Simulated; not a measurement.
```xyz
8
Lattice="2.8792 0.0000 0.0000 -1.4396 2.4935 0.0000 0.0000 0.0000 33.9570" Properties=species:S:1:pos:R:3 pbc="T T T"
Ti     0.0000     1.6623     9.2142
Ti     1.4396     0.8312    11.3818
Ti     0.0000     1.6623    13.7655
Ti     1.4396     0.8312    15.9893
Pt     0.0000     0.0000    18.0558
Pt     1.4396     0.8312    20.3379
Pt     0.0000     1.6623    22.5268
Pt     0.0000     0.0000    24.7427
```

Method: PBE+D3(BJ) (plane waves to 420 eV, PAW). Spin–orbit coupling is left out; the runs are not spin-polarised. Its k-point mesh 18×18×1, Fermi–Dirac width 0.05 eV. A dipole correction is on.

Question: Name the layers and their stacking, and give its binding.

Answer: Pt-slab (1×1) on Ti-slab (1×1), started at antiparallel, no shift (facing atoms over hollows or bridges; layers strained to one cell); the local minimum reached from a spacing of 2.3 Å, and another start can end elsewhere.
```
Property                                                                        Value
-------------------------------------------------------------------  ----------------
step of the vacuum level across the stack (top less bottom)                  +1.13 eV
in-plane strain of Pt-slab against the same thin slab relaxed alone            +6.3 %
interaction energy of the frozen layers                                 -460.2 meV/Å²
interaction energy without the D3 term at this geometry                 -354.2 meV/Å²
work functions of the lower and upper faces                          4.50 and 5.62 eV
```
